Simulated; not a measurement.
Step 1 of the relaxation of B interstitial in zinc-blende BP, charge +1: positions (Å) and forces (eV/Å). Calculation: PBE, PAW (plane waves to 420 eV). 2×2×2 shifted k-points, no spin polarisation. The relaxation began from the geometry relaxed at the charge before, with small random moves. Other starts of this defect can end lower.

```
65
Lattice="9.0968 0.0000 0.0000 0.0000 0.0000 -9.0968 0.0000 9.0968 0.0000" Properties=species:S:1:pos:R:3:forces:R:3 pbc="T T T"
B     -0.0488     0.0049     0.0214   -0.0861   -0.3915    0.0187
B      0.0174     2.2486    -2.2562   -0.6498   -0.4360    0.8062
B      2.2307     2.2511     0.0352   -0.5914   -0.3925   -0.2357
B      2.2421    -0.0224    -2.2647   -0.5049   -0.2057    0.8763
P      1.1252     3.5413    -1.1391    0.8331   -0.7680   -0.5745
P      1.1819     1.1669    -3.5147   -0.1596    0.0851    0.3652
P      3.4901     1.1733    -1.1770    0.1098    0.2440   -0.1699
P      3.3916     3.4267    -3.4498    0.6593    0.1674    0.7851
B     -0.0557     4.5667     0.0650    0.0274   -0.3004   -0.3650
B     -0.0368     6.8205    -2.2982    0.3963   -0.0756    0.5684
B      2.2323     6.8094     0.0205    0.5246    0.1176   -0.0157
B      2.3076     4.6188    -2.3188   -0.3836   -0.4578    0.4587
P      1.0962     7.9452    -1.0746   -0.1078   -0.2747   -1.1171
P      1.1315     5.6972    -3.4219   -0.0521    0.4075   -0.0305
P      3.4130     5.7067    -1.1410   -0.1566    0.1821    0.1415
P      3.4444     7.9720    -3.4040   -0.6085    0.1030   -0.3794
B     -0.0754    -0.0341    -4.5356    0.9234    0.3478   -0.4429
B     -0.0263     2.2748    -6.7794    0.3084   -0.4934   -0.5023
B      2.2892     2.3307    -4.5681    0.0108   -0.6469   -0.8158
B      2.2498    -0.0107    -6.7803    0.0080    0.1194   -0.3277
P      1.1290     3.4191    -5.6982   -0.0002    0.0966   -0.0461
P      1.0852     1.0729    -7.9349    0.4423    1.1822    0.5210
P      3.4149     1.1347    -5.6985   -0.2421    0.3579    0.1344
P      3.4461     3.4350    -7.9806   -0.6704   -0.3547    0.0945
B      0.0117     4.5517    -4.5488   -0.2787    0.0442   -0.0827
B     -0.0136     6.8134    -6.8151   -0.0806    0.0842    0.0939
B      2.2632     6.8391    -4.5486    0.1191   -0.0537    0.0935
B      2.2660     4.5487    -6.8303    0.0537   -0.1049   -0.0674
P      1.1260     7.9523    -5.6905   -0.2057   -0.0403    0.5525
P      1.1256     5.6840    -7.9476   -0.0812   -0.0466    0.1993
P      3.4040     5.6828    -5.6884    0.0560    0.1777    0.0747
P      3.3774     7.9595    -7.9142    0.0567   -0.3104   -0.3743
B      4.5554    -0.0259     0.0679   -0.4925   -0.0185   -0.6051
B      4.5966     2.2919    -2.3345   -0.3361    0.2765    0.4272
B      6.7986     2.3002     0.0263   -0.2131   -0.7866   -0.4890
B      6.8068    -0.0362    -2.2523   -0.2541    0.3257   -0.4613
P      5.6907     3.4191    -1.1396   -0.0267    0.1241   -0.1841
P      5.6999     1.1402    -3.4220    0.1757   -0.3203   -0.0308
P      7.8874     1.1001    -1.1127    0.5661    0.6992   -0.1731
P      7.9370     3.4263    -3.4220    0.9176   -0.1824   -0.0896
B      4.5454     4.5576    -0.0150    0.1463    0.1243   -0.1955
B      4.5404     6.8362    -2.2682    0.1948   -0.1339    0.1388
B      6.8100     6.8159     0.0104   -0.0272    0.0616    0.1794
B      6.8303     4.5514    -2.2733   -0.2811   -0.0478    0.1700
P      5.6735     7.9512    -1.1312   -0.0509   -0.0840    0.2674
P      5.6809     5.6899    -3.4192   -0.0399   -0.0363    0.2224
P      7.9421     5.6802    -1.1354    0.0178    0.2906    0.0012
P      7.9365     7.9527    -3.4313   -0.3028   -0.2748    0.9156
B      4.5440     0.0105    -4.5519    0.2177    0.0901   -0.0089
B      4.5442     2.2699    -6.8328   -0.0202   -0.0131    0.0719
B      6.8303     2.2685    -4.5505   -0.1924   -0.0244   -0.0466
B      6.8085    -0.0152    -6.8168   -0.1650    0.2587    0.2567
P      5.6749     3.4124    -5.6884    0.1113   -0.0237    0.1163
P      5.6772     1.1379    -7.9498    0.1405    0.1413    0.1444
P      7.9465     1.1283    -5.6851   -0.2142    0.1457    0.1949
P      7.9358     3.3597    -7.9456    0.1045    0.8705    0.4250
B      4.5516     4.5589    -4.5543   -0.1494   -0.0591   -0.1541
B      4.5391     6.8157    -6.8235   -0.0643    0.0623    0.2039
B      6.8084     6.8213    -4.5450   -0.0126   -0.0365   -0.2094
B      6.8101     4.5421    -6.8195    0.0450   -0.1037   -0.0344
P      5.6748     7.9563    -5.6759   -0.1155   -0.0692   -0.1608
P      5.6682     5.6776    -7.9505    0.2088    0.1117   -0.1858
P      7.9456     5.6838    -5.6798    0.1108   -0.1125   -0.0360
P      7.9351     7.9644    -7.9145    0.0813   -0.4797   -0.6989
B      1.6259     1.5864    -1.6212    0.2506    0.8603   -0.2087
```

The cell's energy here lies 0.55 eV above the relaxed end, reached after 5 steps.
